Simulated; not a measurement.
Consider PbSe in the rock salt structure (space group Fm-3m, No. 225).

```xyz
2
Lattice="0.0000 3.0508 3.0508 3.0508 0.0000 3.0508 3.0508 3.0508 0.0000" Properties=species:S:1:pos:R:3 pbc="T T T"
Se     0.0000     0.0000     0.0000
Pb     3.0508     3.0508     3.0508
```

Cartesian axes are those of the cell as printed.

The values are results of PBEsol, scalar-relativistic without spin-orbit coupling, not measurements.

Before the change:

| Property | Result |
|---|---|
| Volume per atom | 28.39 Å³ |
| Valley order | L along ⟨111⟩ 0.17 eV; a point along ⟨110⟩, about 0.6 Å⁻¹ from Γ 1.03 eV |
| Pressure | 0.0 GPa |

Perturbation: biaxial strain −2.28 %, plane normal [001], relaxed out of plane (Cartesian); in-plane vectors clamped, the third vector and the atoms free.

Q: Estimate the effect on the volume per atom, valley order and pressure.

A: The volume per atom falls by 1.179 Å³ (28.39 Å³ → 27.22 Å³); the valley order (the lowest conduction-band minima on the path, energy above the VBM, named in the base's zone) becomes L along [1-1-1] 0.01 eV; a point along [1-10], about 0.6 Å⁻¹ from Γ 0.92 eV (base: L along ⟨111⟩ 0.17 eV; a point along ⟨110⟩, about 0.6 Å⁻¹ from Γ 1.03 eV); the pressure (mean of the normal stresses, compression positive) goes from zero to 2.6 GPa.

Spin-orbit coupling, missing from the scalar runs, can matter with Pb. The levels and masses belong to the bands next to the band gap. Stability against distortions was not tested. All final runs are without spin polarisation. The 0.01 eV at L under strain is less than the smearing width of 0.05 eV, so the gap is all but closed at this level.
